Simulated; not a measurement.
Ca(OH)2 (P-3m1, No. 164) was calculated with r²SCAN+rVV10 (PAW).

Numerical settings: plane-wave cutoff 560 eV, 12×12×8 k mesh (along the axes of the cell as run), Fermi–Dirac smearing 0.01 eV, scalar-relativistic PAW data made under PBE.

Shape and atoms are relaxed at each volume.

Pressure at four volumes; x = ln(V/10.498 Å³). One pressure is withheld.

```json
[
 {"V (Å³/atom)": "10.078", "x": "-0.0408", "P (GPa)": "?"},
 {"V (Å³/atom)": "10.288", "x": "-0.0202", "P (GPa)": "0.863"},
 {"V (Å³/atom)": "10.498", "x": "0.0000", "P (GPa)": "-0.003"},
 {"V (Å³/atom)": "10.918", "x": "0.0392", "P (GPa)": "-1.323"}
]
```

### Question
Pass a parabola P(x) through the three rows shown, estimate the bulk modulus and its pressure derivative near zero pressure, and predict the withheld pressure.

### Answer
Slopes between the rows: (-0.003 − (0.863))/(0.0000 − (-0.0202)) = -42.87 and (-1.323 − (-0.003))/(0.0392 − (0.0000)) = -33.67 GPa. Their difference over the span 0.0594 is c = 9.20/0.0594 = 154.9 GPa, so P(x) = 0.863 + (-42.87)(x − (-0.0202)) + 154.9 (x − (-0.0202))(x − (0.0000)). At the middle row B = −dP/dx = −[-42.87 + 154.9 × 0.0202] = 39.7 GPa, and B′ = dB/dP = 2c/B = 7.8. At x = -0.0408 the parabola gives 1.876 GPa; the run gives 1.875 GPa. The Birch–Murnaghan fit to the energies at all volumes has B0 = 39.5 GPa and B′ = 7.7.

Note: the relaxation could not lower the start's symmetry, so the cell can be a saddle point above a distorted one; the bulk modulus comes from volumes at which shape and atoms were relaxed.
